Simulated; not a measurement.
The size of the site moment on Mn in a series of structures.

Cell A: a stack of composition MnRe8 built on Re (hcp, P6₃/mmc) (0001), with 8 atoms on that crystal's sites, 9 atoms, hexagonal cell of 2.78 Å (6.7 Å²), symmetry P3m1 within 0.02 Å, 17.7 Å thick under 16 Å of vacuum, in-plane vectors held at the crystal's, which may strain the added film; planes from bottom to top: Re × 8 | Mn, its two faces unlike (dipole correction applied); spin state with PBE: net moment 3.7 μB a cell, k-point mesh 19×19×1.
```xyz
9
Lattice="2.7765 0.0000 0.0000 1.3883 2.4046 0.0000 0.0000 0.0000 33.7918" Properties=species:S:1:pos:R:3 pbc="T T T"
Re     0.0000     0.0000     8.0659
Re     2.7765     1.6030    10.1730
Re     0.0000     0.0000    12.4884
Re     2.7765     1.6030    14.6739
Re     0.0000     0.0000    16.9662
Re     2.7765     1.6030    19.1646
Re     0.0000     0.0000    21.4538
Re     2.7765     1.6030    23.6204
Mn     0.0000     0.0000    25.8083
```

Cell B: a stack of composition Mn2Re16 built on Re (hcp, P6₃/mmc) (0001), with 16 atoms on that crystal's sites, 18 atoms, oblique cell of 5.55 × 2.78 Å (13.4 Å²), symmetry Cm within 0.02 Å, 17.7 Å thick under 16 Å of vacuum, in-plane vectors held at the crystal's, which may strain the added film; planes from bottom to top: Re2 × 8 | Mn2, its two faces unlike (dipole correction applied); spin state with PBE: moments up on 1 and down on 1 atoms, net moment 0.0 μB a cell, k-point mesh 10×19×1.
```xyz
18
Lattice="5.5531 0.0000 0.0000 1.3883 2.4046 0.0000 0.0000 0.0000 33.7918" Properties=species:S:1:pos:R:3 pbc="T T T"
Re     0.0099    -0.0047     8.0669
Re     2.7864    -0.0047     8.0669
Re     5.5625     1.5988    10.1740
Re     2.7860     1.5988    10.1740
Re     0.0108    -0.0063    12.4892
Re     2.7873    -0.0063    12.4892
Re     5.5631     1.5970    14.6749
Re     2.7866     1.5970    14.6749
Re     0.0109    -0.0066    16.9667
Re     2.7875    -0.0066    16.9667
Re     5.5648     1.5960    19.1663
Re     2.7883     1.5960    19.1663
Re     0.0110    -0.0067    21.4510
Re     2.7875    -0.0067    21.4510
Re     5.5828     1.5853    23.6252
Re     2.8062     1.5853    23.6252
Mn    -0.1036     0.0593    25.8003
Mn     2.6730     0.0593    25.8003
```
Directions of the spins with PBE, in the order of the atoms (0 for none): 0 0 0 0 0 0 0 0 0 0 0 0 0 0 0 0 - +.

Plane-wave PAW calculations with the program, its PAW set soft_1, cutoff 420 eV, 500 eV for r2SCAN. The structures are at rest with PBE, within the held lattices; other levels are single points on them. Neutral cells; Fermi-Dirac smearing of at most 0.10 eV in the solids, energies taken to zero width. The lattices are those relaxed with PBE or held as stated, so at other levels the solids can be strained, which adds to the spread. No structure search was made; lower ones may exist. The runs are scalar-relativistic, without spin-orbit coupling. Spin states are those reached from the starting moments, not proven ground states. No correction for cell size. A dispersion term ran beside these levels; it doesn't touch the electrons. Spin density integrated in a sphere around each atom; mean over the atoms, with the range where they differ.

Values (μB):

```json
[
 {"system": "A", "PBE": "3.46", "r2SCAN": "3.95"},
 {"system": "B", "PBE": "3.39", "r2SCAN": "3.88"}
]
```

With PBE the value of A exceeds that of B by 0.07 μB. With r2SCAN the value of A exceeds that of B by 0.07 μB.
